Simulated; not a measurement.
Consider interstitial Li in wurtzite BeO, charge state +1. All values below come from PBE, PAW (plane waves to 420 eV).

Settings: 72 host sites, the relaxed PBE lattice, the Γ point alone, smearing 0.01 eV, spin-restricted, no image-charge correction. No zero-point or tunnelling terms. The charge state is imposed; whether it is stable for some Fermi level was not computed. Sites that were not tried may lie lower.

Barriers: single points on a 2×2×2 k-point mesh shifted by half a step along c at the bands' geometries.

Relaxed starting cell (atoms counted from 1):

```xyz
73
Lattice="8.1354 0.0000 0.0000 -4.0677 7.0455 0.0000 0.0000 0.0000 8.8090" Properties=species:S:1:pos:R:3 pbc="T T T"
Be     1.4110     0.8166     2.2638
Be     1.3552     0.7844     6.5887
Be    -0.0027     3.1445     2.2073
Be    -0.0027     3.1495     6.5652
Be    -1.3476     5.4739     2.2073
Be    -1.3433     5.4714     6.5652
Be     4.0650     0.7832     2.2108
Be     4.0650     0.7826     6.6043
Be     2.7091     3.1317     2.2107
Be     2.7086     3.1321     6.6043
Be     1.3421     5.4739     2.2073
Be     1.3379     5.4714     6.5652
Be     6.7189     0.8167     2.2637
Be     6.7748     0.7844     6.5886
Be     5.4209     3.1317     2.2107
Be     5.4214     3.1320     6.6043
Be     4.0650     5.4135     2.2637
Be     4.0650     5.4779     6.5887
Be    -0.0027     1.5728     4.4105
Be    -0.0027     1.6914     8.7078
Be    -1.3619     3.9127     4.3941
Be    -1.3625     3.9124     8.8083
Be    -2.7087     6.2597     4.4105
Be    -2.6061     6.2005     8.7078
Be     2.7183     1.5714     4.4180
Be     2.7171     1.5707     8.8155
Be     1.3565     3.9127     4.3942
Be     1.3570     3.9124     8.8083
Be    -0.0027     6.2669     4.3942
Be    -0.0027     6.2674     8.8083
Be     5.4117     1.5714     4.4180
Be     5.4128     1.5707     8.8155
Be     4.0650     3.9039     4.4180
Be     4.0650     3.9053     8.8155
Be     2.7033     6.2597     4.4104
Be     2.6006     6.2004     8.7079
O      1.3571     0.7855     3.8890
O      1.3369     0.7739     8.2926
O     -0.0027     3.1294     3.8674
O     -0.0027     3.1726     8.2482
O     -1.3607     5.4814     3.8674
O     -1.3233     5.4598     8.2482
O      4.0650     0.7856     3.8758
O      4.0650     0.7804     8.2835
O      2.7111     3.1305     3.8758
O      2.7067     3.1332     8.2835
O      1.3553     5.4814     3.8674
O      1.3178     5.4598     8.2482
O      6.7729     0.7855     3.8889
O      6.7931     0.7739     8.2925
O      5.4188     3.1305     3.8758
O      5.4233     3.1332     8.2835
O      4.0650     5.4757     3.8889
O      4.0650     5.4991     8.2925
O     -0.0027     1.5685     1.6641
O     -0.0027     1.5686     6.0829
O     -1.3583     3.9147     1.6661
O     -1.3612     3.9131     6.0603
O     -2.7125     6.2619     1.6641
O     -2.7123     6.2618     6.0829
O      2.7154     1.5697     1.6778
O      2.7088     1.5659     6.0864
O      1.3529     3.9148     1.6661
O      1.3558     3.9131     6.0603
O     -0.0027     6.2627     1.6661
O     -0.0027     6.2660     6.0603
O      5.4145     1.5698     1.6778
O      5.4212     1.5659     6.0864
O      4.0650     3.9073     1.6778
O      4.0650     3.9149     6.0864
O      2.7070     6.2619     1.6641
O      2.7069     6.2618     6.0829
Li    -0.0027     0.0005     0.8283
```
Cell charge +1.

End state 1 differs by these moves (Å; atoms that move under 0.08 Å are left out):

```tsv
atom	element	Δx	Δy	Δz
1	Be	-0.05	-0.03	-0.05
2	Be	0.11	0.06	-0.08
13	Be	0.05	-0.03	-0.05
14	Be	-0.11	0.06	-0.08
17	Be	0.00	0.06	-0.05
18	Be	0.00	-0.12	-0.08
20	Be	0.00	-0.06	0.16
24	Be	-0.05	0.03	0.16
36	Be	0.05	0.03	0.16
73	Li	0.00	0.00	-2.20
```

**Question.** Predict the forward and backward barriers to end state 1 from PBE, PAW.

**Answer.** forward 1.52 eV, backward 1.52 eV; at the saddle point atom 73 has neighbours 3 Be at 1.83; 3 O at 1.64 Å. The saddle point's order was not checked, and it lies on a symmetry element of the cell, where a band can be held.
